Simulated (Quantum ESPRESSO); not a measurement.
## A self-consistent single point of a (110) slab of Os (cut from a parent of space group no. 194; 10 atoms in the cell) with Quantum ESPRESSO

Level of theory: LDA (PZ), GBRV 1.5 ultrasoft (LDA) pseudopotentials (plane waves; Quantum ESPRESSO).

This input was run:

```fortran
&CONTROL
 calculation = 'scf'
 prefix = 'os'
 outdir = './work'
 pseudo_dir = './'
 tprnfor = .true.
 tefield = .true.
 dipfield = .true.
/
&SYSTEM
 ibrav = 0
 nat = 10
 ntyp = 1
 ecutwfc = 40
 ecutrho = 320
 occupations = 'smearing'
 smearing = 'gaussian'
 degauss = 0.0073499
 edir = 3
 emaxpos = 0.970
 eopreg = 0.05
 eamp = 0.0
/
&ELECTRONS
 conv_thr = 1.0d-9
 mixing_beta = 0.2
/
ATOMIC_SPECIES
Os   190.2300  os_lda_v1.2.uspp.F.UPF
ATOMIC_POSITIONS {crystal}
Os    0.7500000000    0.0833330000    0.3227430000
Os    0.2500000000    0.4166670000    0.3227430000
Os    0.7500000000    0.5833330000    0.4113750000
Os    0.2500000000    0.9166670000    0.4113750000
Os    0.7500000000    0.0833330000    0.5000000000
Os    0.2500000000    0.4166670000    0.5000000000
Os    0.7500000000    0.5833330000    0.5886320000
Os    0.2500000000    0.9166670000    0.5886320000
Os    0.7500000000    0.0833330000    0.6772570000
Os    0.2500000000    0.4166670000    0.6772570000
K_POINTS {automatic}
5 5 1  0 0 0
CELL_PARAMETERS {angstrom}
   4.2830470000     0.0000000000     0.0000000000
   0.0000000000     4.7088720000     0.0000000000
   0.0000000000     0.0000000000    15.4922000000
```

Output, abridged:

```
     Presently no symmetry can be used with electric field
     G-vector sticks info
     --------------------
     sticks:   dense  smooth     PW     G-vecs:    dense   smooth      PW
     Sum        1837     919    255               203911    72063   10909

     bravais-lattice index     =            0
     lattice parameter (alat)  =       8.0938  a.u.
     unit-cell volume          =    2108.5282 (a.u.)^3
     number of atoms/cell      =           10
     number of atomic types    =            1
     number of electrons       =       160.00
     number of Kohn-Sham states=           96
     kinetic-energy cutoff     =      40.0000  Ry
     charge density cutoff     =     320.0000  Ry
     scf convergence threshold =      1.0E-09
     mixing beta               =       0.2000
     number of iterations used =            8  plain     mixing
     Exchange-correlation= SLA  PZ   NOGX NOGC
                           (   1   1   0   0   0   0   0)

     crystal axes: (cart. coord. in units of alat)
               a(1) = (   1.000000   0.000000   0.000000 )
               a(2) = (   0.000000   1.099421   0.000000 )
               a(3) = (   0.000000   0.000000   3.617098 )

     reciprocal axes: (cart. coord. in units 2 pi/alat)
               b(1) = (  1.000000  0.000000  0.000000 )
               b(2) = (  0.000000  0.909570  0.000000 )
               b(3) = (  0.000000  0.000000  0.276465 )

     ./os_lda_v1.2.uspp.F.UPF
     Pseudo is Ultrasoft + core correction, Zval = 16.0
     Using radial grid of  983 points,  8 beta functions with:
     Q(r) pseudized with  8 coefficients,  rinner =    1.150   1.150   1.150
                                                       1.150   1.150   1.150
                                                       1.150

     atomic species   valence    mass     pseudopotential
     Os               16.00   190.23000     Os( 1.00)

     No symmetry found

   Cartesian axes

     site n.     atom                  positions (alat units)
         1        Os     tau(   1) = (   0.7500000   0.0916181   1.1673930  )
         2        Os     tau(   2) = (   0.2500000   0.4580925   1.1673930  )
         3        Os     tau(   3) = (   0.7500000   0.6413286   1.4879836  )
         4        Os     tau(   4) = (   0.2500000   1.0078030   1.4879836  )
         5        Os     tau(   5) = (   0.7500000   0.0916181   1.8085489  )
         6        Os     tau(   6) = (   0.2500000   0.4580925   1.8085489  )
         7        Os     tau(   7) = (   0.7500000   0.6413286   2.1291395  )
         8        Os     tau(   8) = (   0.2500000   1.0078030   2.1291395  )
         9        Os     tau(   9) = (   0.7500000   0.0916181   2.4497048  )
        10        Os     tau(  10) = (   0.2500000   0.4580925   2.4497048  )

     number of k points=    13  Gaussian smearing, width (Ry)=  0.0073
                       cart. coord. in units 2pi/alat
        k(    1) = (   0.0000000   0.0000000   0.0000000), wk =   0.0800000
        k(    2) = (   0.0000000   0.1819139   0.0000000), wk =   0.1600000
        k(    3) = (   0.0000000   0.3638279   0.0000000), wk =   0.1600000
   [... 10 lines left out ...]

     Dense  grid:   203911 G-vectors     FFT dimensions: (  48,  54, 180)

     Smooth grid:    72063 G-vectors     FFT dimensions: (  36,  36, 120)

     Initial potential from superposition of free atoms

     starting charge     154.9997, renormalised to     160.0000

     negative rho (up, down):  1.668E+00 0.000E+00

     Adding external electric field

     Computed dipole along edir(3) :
        Dipole                0.0001 Ry au,          0.0001 Debye
        Dipole field          0.0000 Ry au,

        Potential amp.       -0.0000 Ry
        Total length         27.8122 bohr

     Self-consistent Calculation

     iteration #  1     ecut=    40.00 Ry     beta= 0.20
     Davidson diagonalization with overlap
     ethr =  1.00E-02,  avg # of iterations =  2.0

     negative rho (up, down):  1.671E+00 0.000E+00

     Adding external electric field

     Computed dipole along edir(3) :
        Dipole               -0.0002 Ry au,         -0.0004 Debye
        Dipole field         -0.0000 Ry au,

        Potential amp.        0.0001 Ry
        Total length         27.8122 bohr

     total energy              =   -1987.17583258 Ry
     estimated scf accuracy    <       2.03882150 Ry

     iteration #  2     ecut=    40.00 Ry     beta= 0.20
     Davidson diagonalization with overlap
     ethr =  1.27E-03,  avg # of iterations =  1.0

     negative rho (up, down):  1.666E+00 0.000E+00

     Adding external electric field

     Computed dipole along edir(3) :
        Dipole                0.0230 Ry au,          0.0584 Debye
        Dipole field          0.0001 Ry au,

        Potential amp.       -0.0076 Ry
        Total length         27.8122 bohr

     total energy              =   -1986.70559869 Ry
     estimated scf accuracy    <       0.88216821 Ry

     iteration #  3     ecut=    40.00 Ry     beta= 0.20
     Davidson diagonalization with overlap
     ethr =  5.51E-04,  avg # of iterations =  2.2

     negative rho (up, down):  1.659E+00 0.000E+00

     Adding external electric field

     Computed dipole along edir(3) :
        Dipole               -0.3568 Ry au,         -0.9068 Debye
        Dipole field         -0.0021 Ry au,

        Potential amp.        0.1183 Ry
        Total length         27.8122 bohr

     total energy              =   -1986.88453640 Ry
     estimated scf accuracy    <       0.08502430 Ry

   [... 17 blocks of this kind left out ...]

     iteration # 21     ecut=    40.00 Ry     beta= 0.20
     Davidson diagonalization with overlap
     ethr =  3.89E-12,  avg # of iterations =  2.0

     negative rho (up, down):  1.634E+00 0.000E+00

     Adding external electric field

     Computed dipole along edir(3) :
        Dipole                0.0002 Ry au,          0.0005 Debye
        Dipole field          0.0000 Ry au,

        Potential amp.       -0.0001 Ry
        Total length         27.8122 bohr

     total energy              =   -1986.90880674 Ry
     estimated scf accuracy    <          3.0E-09 Ry

     iteration # 22     ecut=    40.00 Ry     beta= 0.20
     Davidson diagonalization with overlap
     ethr =  1.88E-12,  avg # of iterations =  1.5

     negative rho (up, down):  1.634E+00 0.000E+00

     Adding external electric field

     Computed dipole along edir(3) :
        Dipole                0.0002 Ry au,          0.0006 Debye
        Dipole field          0.0000 Ry au,

        Potential amp.       -0.0001 Ry
        Total length         27.8122 bohr

     End of self-consistent calculation

          k = 0.0000 0.0000 0.0000 (  8987 PWs)   bands (ev):

   -77.8580 -77.7843 -77.7638 -77.7451 -77.7307 -77.7184 -77.3428 -77.3428
   -77.3038 -77.3036 -37.6876 -37.5306 -37.3815 -37.3765 -37.3175 -37.2507
   -37.2141 -37.1895 -37.1895 -37.1125 -37.0894 -37.0366 -36.9807 -36.9428
   [... 9 lines left out ...]

          k = 0.0000 0.1819 0.0000 (  8980 PWs)   bands (ev):

   -77.8521 -77.7903 -77.7631 -77.7477 -77.7277 -77.7188 -77.3434 -77.3434
   -77.3035 -77.3033 -37.6555 -37.4783 -37.4255 -37.3664 -37.3281 -37.2880
   -37.2727 -37.1804 -37.1773 -37.1212 -37.0247 -36.9920 -36.9890 -36.9815
   [... 9 lines left out ...]

   [... 11 blocks of this kind left out ...]

     the Fermi energy is     8.9325 ev

!    total energy              =   -1986.90880674 Ry
     estimated scf accuracy    <          8.9E-10 Ry
     smearing contrib. (-TS)   =      -0.00271145 Ry
     internal energy E=F+TS    =   -1986.90609529 Ry

     The total energy is F=E-TS. E is the sum of the following terms:
     one-electron contribution =   -7047.18523238 Ry
     hartree contribution      =    3538.90847157 Ry
     xc contribution           =    -371.65203175 Ry
     ewald contribution        =    1893.02269727 Ry
     electric field correction =       0.00000000 Ry

     convergence has been achieved in  22 iterations

     negative rho (up, down):  1.634E+00 0.000E+00

     Forces acting on atoms (cartesian axes, Ry/au):

     atom    1 type  1   force =    -0.00000002    0.01899092    0.06918763
     atom    2 type  1   force =     0.00000005   -0.01899034    0.06918988
     atom    3 type  1   force =     0.00000003    0.03507479   -0.01407266
     atom    4 type  1   force =     0.00000003   -0.03507617   -0.01407537
     atom    5 type  1   force =     0.00000004   -0.00532712    0.00000627
     atom    6 type  1   force =    -0.00000010    0.00532836    0.00000679
     atom    7 type  1   force =    -0.00000002    0.03506555    0.01403497
     atom    8 type  1   force =     0.00000008   -0.03506756    0.01403503
     atom    9 type  1   force =    -0.00000003    0.01899575   -0.06915543
     atom   10 type  1   force =    -0.00000005   -0.01899419   -0.06915710

     Total force =     0.162324     Total SCF correction =     0.000081

   JOB DONE.
```

The run converged in 22 iterations.

The starting cell comes from a database of computed structures (which also holds hypothetical and non-ambient phases and stackings), without a prior relaxation at this level. The slab is cut from that crystal, and its faces are unrelaxed. Its lattice was rescaled in the plane by a random factor within 2.5 % of one. Spin polarisation is off. Forces in this geometry exceed 1 eV/Å.

Cost on one core of a shared machine: roughly 7 min.
